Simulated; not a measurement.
Output of an unnamed-code run (abridged):

```
WARN dft: RAYON_NUM_THREADS=1 ignored (pool sized by the plan → 1); use --threads N
Pseudopotentials: kind: paw
Pseudopotential: Hf, paw, valence charge 26
Pseudopotential: Ge, paw, valence charge 14
Pseudopotential: Se, paw, valence charge 16
Crystal: 6 atoms, lattice volume = 116.172 Å³
Basis set: ecut = 420 eV, 2267 PW (Γ), exchange–correlation on 54×54×120 points (8 copies of the dense FFT grid, shifted against one another)
Bands: 68, of which v1, the nominal top of the filled ones, is band 56 counted from 1 (55 counted from 0)
Symmetry: 16 space group operations
Space group: P4/nmm (ITA 129), of the structure as read, at distance tolerance 4.9e-5 Å
k-points: 45 of 324
PAW frozen core: Hf, regenerated for the run's functional, and the local potential with it
PAW frozen core: Ge, regenerated for the run's functional, and the local potential with it
PAW frozen core: Se, regenerated for the run's functional, and the local potential with it
Initial density: superposition of atomic densities (neutral atoms: chi_scale 0, normalization atom), corrected by the library's trained network
Initial wavefunctions: pseudopotential atomic-orbital guess
Eigensolver: davidson
Functional: x = pbesol(κ = 0.804, μ = 0.12345679012345678), c = pbesol(β = 0.046)
SCF iter   1: F=—  HF=-50557.478125 eV  |F-HF|=—  |Δ(HF+E_count)|=         —  Δρ=4.83e-3  dr2=4.08e-2  ethr=1.77e-3  ⟨swp⟩=5.3  Hψ=9529  notcnv=0  defer=9
all-band conjugate gradients solve this SCF's bands
preconditioner: auto → Kerker (q_TF=auto, 2.712 Å⁻¹)
SCF iter   2: F=—  HF=-50557.472104 eV  |F-HF|=—  |Δ(HF+E_count)|=   6.02e-3  Δρ=2.54e-3  dr2=9.69e-3  ethr=3.64e-5  ⟨swp⟩=2.7  Hψ=5540  notcnv=0  defer=9
SCF iter   3: F=—  HF=-50557.471304 eV  |F-HF|=—  |Δ(HF+E_count)|=   8.01e-4  Δρ=8.87e-4  dr2=1.16e-3  ethr=8.65e-6  ⟨swp⟩=2.5  Hψ=4349  notcnv=0  defer=9
SCF iter   4: F=—  HF=-50557.471200 eV  |F-HF|=—  |Δ(HF+E_count)|=   1.04e-4  Δρ=3.32e-4  dr2=1.43e-4  ethr=1.04e-6  ⟨swp⟩=2.0  Hψ=4717  notcnv=0  defer=9
SCF iter   5: F=—  HF=-50557.471189 eV  |F-HF|=—  |Δ(HF+E_count)|=   1.04e-5  Δρ=1.41e-4  dr2=5.34e-5  ethr=1.28e-7  ⟨swp⟩=2.1  Hψ=4067  notcnv=0  defer=9
SCF iter   6: F=—  HF=-50557.471182 eV  |F-HF|=—  |Δ(HF+E_count)|=   7.33e-6  Δρ=5.47e-5  dr2=1.68e-5  ethr=4.77e-8  ⟨swp⟩=2.0  Hψ=5409  notcnv=0  defer=9
SCF iter   7: F=—  HF=-50557.471180 eV  |F-HF|=—  |Δ(HF+E_count)|=   1.45e-6  Δρ=3.49e-5  dr2=7.22e-6  ethr=1.50e-8  ⟨swp⟩=2.0  Hψ=4398  notcnv=0  defer=9
SCF iter   8: F=—  HF=-50557.471180 eV  |F-HF|=—  |Δ(HF+E_count)|=   6.42e-7  Δρ=1.42e-5  dr2=1.46e-6  ethr=6.44e-9  ⟨swp⟩=2.0  Hψ=5512  notcnv=0  defer=9
SCF iter   9: F=—  HF=-50557.471179 eV  |F-HF|=—  |Δ(HF+E_count)|=   2.67e-7  Δρ=4.99e-6  dr2=9.03e-8  ethr=8.93e-11  ⟨swp⟩=8.0  Hψ=14038  notcnv=0
SCF iter  10: F=-50557.471179 eV  HF=-50557.471179 eV  |F-HF|=1.53e-8  |Δ(HF+E_count)|=   2.36e-8  Δρ=2.16e-6  dr2=1.44e-8  ethr=8.06e-11  ⟨swp⟩=4.4  Hψ=10780  notcnv=0
SCF 1 converged in 10 iterations: F = -50557.471179 eV  dr2 = 1.44e-8
SCF converged after 10 iterations
Free energy (F): -50557.471179 eV
Harris-Foulkes:  -50557.471179 eV  (|F-HF|=1.53e-8)
Internal energy: -50557.437228 eV  (E = F + TS)
E sigma→0 (E₀):  -50557.454204 eV
Entropy (-TS):   -0.033951 eV (-5.659 meV/atom)
Fermi energy:    15.709106 eV
--- Per-component energies (eV) ---
  E_band       = -857.158694
  E_kinetic    = 1305.062597
  E_local      = -19099.405713  (includes V_loc(G=0)·N_el)
  E_nonlocal   = -2823.903801
  E_hartree    = 8981.148037
  E_xc         = -952.988102
  E_vxc        = -859.353717  (∫ρ·V_xc dr)
  E_paw        = -21304.296828  (= ΣΔE_a)
  E_vpaw       = 2658.143014  (= ΣTr[D̂ρ^β])
  E_aug_tail   = -0.000647  (compensation charges beyond the density's cutoff)
  E_ewald      = -16669.407727
  E_core_change = 6.354956  (= ΣΔE_core)
  E_smearing   = -0.033951  (= −TS)
  E_closure    = -0.000000  (closes the sum)
  Σ components = -50557.471179   (vs F -50557.471179, Δ=0.00e0)
--- Forces (eV/Å), atoms counted from 1 ---
  atom   1  Hf     0.00000000     0.00000000    -0.03878507
  atom   2  Hf     0.00000000     0.00000000     0.03878507
  atom   3  Ge     0.00000000     0.00000000     0.00000000
  atom   4  Ge     0.00000000     0.00000000     0.00000000
  atom   5  Se     0.00000000     0.00000000    -0.06854850
  atom   6  Se     0.00000000     0.00000000     0.06854850
  max |Σ_I F_I| component: 1.39e-17 eV/Å
--- Stress (GPa, compression-positive) ---
       -5.963618       0.000000       0.000000
        0.000000      -5.963618       0.000000
        0.000000       0.000000      -5.746162
  P = ⅓ Tr σ = -5.8911 GPa (-58.911 kbar)
  The stress holds the Pulay correction. Without it, at fixed plane waves, as pw.x and ABINIT print it: P = -5.9225 GPa
--- Band table (eV; the first three rows and the last of 45) ---
  k-point 0: bands = ["-47.2846", "-47.2844", "-32.7537", "-32.7519", "-32.7469", "-32.7459", "-32.7358", "-32.7358", "-32.7336", "-32.7336", "-32.7318", "-32.7306", "-15.9185", "-15.9149", "-15.9149", "-15.9139", "-15.9139", "-15.9019", "-9.0086", [...]
  k-point 1: bands = ["-47.2845", "-47.2845", "-32.7537", "-32.7519", "-32.7469", "-32.7459", "-32.7358", "-32.7358", "-32.7336", "-32.7336", "-32.7318", "-32.7306", "-15.9163", "-15.9151", "-15.9151", "-15.9137", "-15.9137", "-15.9040", "-9.0086", [...]
  k-point 2: bands = ["-47.2845", "-47.2845", "-32.7537", "-32.7519", "-32.7469", "-32.7459", "-32.7358", "-32.7358", "-32.7336", "-32.7336", "-32.7318", "-32.7306", "-15.9152", "-15.9152", "-15.9136", "-15.9136", "-15.9127", "-15.9077", "-9.0086", [...]
  k-point 44: bands = ["-47.2807", "-47.2807", "-32.7531", "-32.7530", "-32.7453", "-32.7452", "-32.7362", "-32.7361", "-32.7336", "-32.7336", "-32.7308", "-32.7308", "-15.9888", "-15.9887", "-15.9883", "-15.9883", "-15.8909", "-15.8908", "-8.8907", [...]
```

The structure:

```xyz
6
Lattice="3.7407 0.0000 0.0000 0.0000 3.7407 0.0000 0.0000 0.0000 8.3023" Properties=species:S:1:pos:R:3 pbc="T T T"
Hf     0.0000     1.8703     6.1414
Hf     1.8703     0.0000     2.1609
Ge     0.0000     0.0000     0.0000
Ge     1.8703     1.8703     0.0000
Se     1.8703     0.0000     5.1607
Se     0.0000     1.8703     3.1417
```

Question: What input produced this log?

Answer: Other spellings and defaults could give the same log, and not every line can be read from it. The input that was run (DFT, PBEsol, plane waves, default PAW files made with PBE):

Unnamed-code input:
```yaml
crystal:
  lattice:
    - [3.740674, 0.000000, 0.000000]
    - [0.000000, 3.740674, 0.000000]
    - [0.000000, 0.000000, 8.302340]
  atoms:
    - { symbol: Hf, position: [0.000000, 0.500000, 0.739720] }
    - { symbol: Hf, position: [0.500000, 0.000000, 0.260280] }
    - { symbol: Ge, position: [0.000000, 0.000000, 0.000000] }
    - { symbol: Ge, position: [0.500000, 0.500000, 0.000000] }
    - { symbol: Se, position: [0.500000, 0.000000, 0.621590] }
    - { symbol: Se, position: [0.000000, 0.500000, 0.378410] }
basis:
  ecutwfc: 420.0
kpoints:
  mp_grid:
    grid: [9, 9, 4]
hamiltonian:
  xc: pbesol
  pseudopotentials:
    kind: paw
scf:
  occupations:
    method: fermi_dirac
    width: 0.1
output:
  forces: true
  eigenvalues: true
  stress: true
```

The starting cell comes from a database of computed structures (which also holds hypothetical and non-ambient phases and stackings), without a prior relaxation at this level. Its lattice was rescaled by a random factor within 2.5 % of one. Spin-orbit coupling is off. With a pressure of about -6 GPa the cell is away from its equilibrium volume at this level. The unnamed code's pressure includes its estimate of the finite-basis (Pulay) stress.

The unnamed code is an electronic-structure program.
